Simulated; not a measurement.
**Molecules adsorbed on Si(100)-2x1:H with two OH**

The slab is Si(100) 2x1 dimer surface, one row of 4 dimers, 5 layers, bottom layer H-capped and fixed, every top atom capped by H; cell 7.7 x 15.3 Å; two neighbouring H replaced by OH; about 5 Å thick over the host's atoms, 24 atoms held; the lower dihydride is canted and the layers over it are shifted sideways by a few tenths of an Å, alike in all states. Method: PBE-D3(BJ) (plane waves to 420 eV, PAW). Energies are static, against the free molecule and the relaxed surface, one molecule a surface cell, each from one prepared geometry; negative means bound. Cells are small and meshes coarse, so shifts of a tenth of an eV are possible. Spin was allowed only where an open shell was expected (on metallic slabs mostly not); no spin-orbit coupling or Hubbard U.

```
molecule  D3 part (eV)  adsorption energy (eV)
--------  ------------  ----------------------
HfCl4            -0.77                   -1.15
B2H6             -0.22                   -0.23
BCl3             -0.61                   -1.06
SnMe4            -0.47                   -0.44
SiCl4            -0.38                   -0.36
TaF5             -0.46                   -1.37
TMA              -0.64                       ?
```

Task: Fit the adsorption energy against its dispersion part for the complete rows, predict the missing entry, and say how much of the binding the dispersion term explains on this surface.

Result: Means: D3 part -0.485, adsorption energy -0.768 eV; sum of products of deviations 0.3206, sum of squared deviations of the D3 part 0.1789; slope 1.79, intercept 0.10 eV, scatter 0.31 eV (root mean square). Prediction: 1.79 x (-0.64) + (0.10) = -1.05 eV; computed: -1.26 eV, a miss of 0.21 eV. The scatter is below the spread of the energies (0.44 eV) but still large, so the dispersion part explains only part of the differences here. It makes up essentially all of the binding of B2H6, SnMe4 and SiCl4, but only part of that of HfCl4, BCl3, TMA and TaF5.

Here TMA is trimethylaluminium monomer, Al(CH3)3; SnMe4 is tetramethyltin; TaF5 is the monomer.
